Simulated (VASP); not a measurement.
**Mg2Si: stress against strain**

Mg2Si (antifluorite, Fm-3m, 21.438 Å³/atom and stress up to 0.01 GPa in the relaxed cell, cube axes along x, y and z) under an equal strain ε along x and y, with z held. PBE in VASP (plane waves, PAW), 480 eV, 8×8×8 Γ-centred mesh, Gaussian smearing 0.05 eV; ions are relaxed, or left where forces stay under 0.02 eV/Å, within the symmetry of each cell. Stress is positive for a compressed cell.

Here s stands for strain and y for stress xx.

```csv
strain (%),stress xx (GPa)
-3.00,?
-1.50,2.24
-1.00,1.46
-0.50,0.71
0.00,-0.01
0.50,-0.69
1.00,-1.35
1.50,-1.98
```

Taking a straight line for y over the 7 complete rows: Means: s 0, y 0.054. About the means, the sum of products is -9.8400 and the sum of squares of s is 7.0000; the slope is their ratio. Least squares gives y = 0.054 - 1.4057·s. Residuals (row less fit): 0.077, 0.000, -0.047, -0.064, -0.041, 0.002, 0.075; standard error 0.063 (degrees of freedom: 5). The slope gives the elastic constants C11 + C12 = 141 ± 2 GPa (± standard error of the fit, which holds the terms cut off).

Question: Predict the withheld y at s = -3.00 from the fit, and compare with the calculation.

Answer: y = 0.054 - 1.4057 × (-3.0) = 4.271 GPa. The calculation gives 4.79 GPa, 0.519 GPa above the prediction (7.7 % of the range of y in the table). The row lies outside the fitted rows, so this is an extrapolation. From the scatter of the fitted rows alone, a prediction at this place has a standard error of 0.097 GPa, so the miss is 5.4 times that.

A polynomial of degree 2 through the 12 other runs of the series gives 4.78 there, so most of the miss is curvature that the fit leaves out. This level leaves no gap over 0.05 eV at strain -3.00 %. Rows are the converged runs of the series near zero and its far end, less any whose ions stayed unrelaxed beside relaxed ones; series whose fitted rows scatter by over a few per cent of the range, as at a crossing or softening among them, aren't shown in this form. Most that stay on the fit to the last digits aren't either.
